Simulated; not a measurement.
Functionals compared on a O vacancy (middle of the slab) in a 2x2 cell of the 1x1 (111) surface of ceria (cut with top plane O), in the program (plane waves, PAW). The structure was relaxed with PBE; the other rows are single points on it, each with its references at the same level. The removed O is counted as half an O2 molecule. Cutoff 420 eV (500 eV for r2SCAN). The points keep PBE's geometry, so the relaxation of a polaron and the settling of charge on one site are left out.

Host crystal: ceria, with a band gap (PBE, scalar-relativistic without spin-orbit coupling).

Model: 35-atom slab, 7.8 Å thick at the start (thin: gaps and levels are the slab's own), 3x3x1 mesh, Fermi-Dirac 0.01 eV, dipole correction, 8 atoms held, the rest relaxed; held to the start's symmetry, so lower structures may exist; spin-polarised from one start with parallel moments (other orders not tried), ending with about 2.0 μB a cell, a value that depends on the mesh; orders that need a larger cell were not tried, no spin-orbit, no U. The slab shows no gap over 0.04 eV on its mesh. These notes are the PBE run's. r2SCAN: The program's check for a lower electronic state was not made.

| functional | formation energy (eV) |
|---|---|
| PBE | 3.47 |
| r2SCAN | ? |

What belongs in the gaps?


- r2SCAN, formation energy (eV): 3.78

The program is an electronic-structure code.
